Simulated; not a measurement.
## CsPbCl3: response to strain

Consider CsPbCl₃ in the cubic perovskite structure (space group Pm-3m, No. 221; a = 5.736 Å). Axes: x, y, z lie along the cube axes.

Strains are applied to the cell and any free atomic positions relax; under biaxial strain the out-of-plane vector relaxes too.

Levels (PAW, earlier PAW set): PBE (420 eV, no SOC); PBEsol (420 eV, no spin-orbit coupling).

The base cell above is that of PBE; each level relaxes its own structures.

Notes on the quantities. pressure: mean of the normal stresses, compression positive.

```json
[
 {"case": "biaxial strain −4.69 %, plane normal [001], relaxed out of plane", "pressure, PBE": "2.32 GPa", "pressure, PBEsol": "2.76 GPa"},
 {"case": "biaxial strain −4.77 %, plane normal [110], relaxed out of plane", "pressure, PBE": "1.43 GPa", "pressure, PBEsol": "(withheld)"},
 {"case": "biaxial strain −0.53 %, plane normal [111], relaxed out of plane", "pressure, PBE": "0.08 GPa", "pressure, PBEsol": "0.08 GPa"},
 {"case": "uniaxial strain ε_zz = +1.05 %", "pressure, PBE": "-0.22 GPa", "pressure, PBEsol": "(withheld)"},
 {"case": "strain tensor (xx, yy, zz, yz, xz, xy) = (+0.64, +1.56, −0.84, +1.48, −0.57, −0.10) %", "pressure, PBE": "-0.26 GPa", "pressure, PBEsol": "(withheld)"},
 {"case": "strain tensor (xx, yy, zz, yz, xz, xy) = (+0.72, +1.06, −2.50, +0.80, +1.23, −0.71) %", "pressure, PBE": "0.23 GPa", "pressure, PBEsol": "0.27 GPa"},
 {"case": "strain tensor (xx, yy, zz, yz, xz, xy) = (+0.48, −0.59, +0.07, −0.86, +0.24, +0.21) %", "pressure, PBE": "0.01 GPa", "pressure, PBEsol": "0.02 GPa"}
]
```

Question: Complete the table.

Answer: 
- biaxial strain −4.77 %, plane normal [110], relaxed out of plane, pressure, PBEsol: 1.61 GPa
- uniaxial strain ε_zz = +1.05 %, pressure, PBEsol: -0.25 GPa
- strain tensor (xx, yy, zz, yz, xz, xy) = (+0.64, +1.56, −0.84, +1.48, −0.57, −0.10) %, pressure, PBEsol: -0.30 GPa

The two levels differ by at most about 0.44 GPa. They put the cases in the same order.

Stability against distortions was not tested. Many cubic perovskites are stable only at high temperature; tilts and polar distortions were not tested. This is not the structure that CsPbCl3 has at room temperature and ambient pressure.
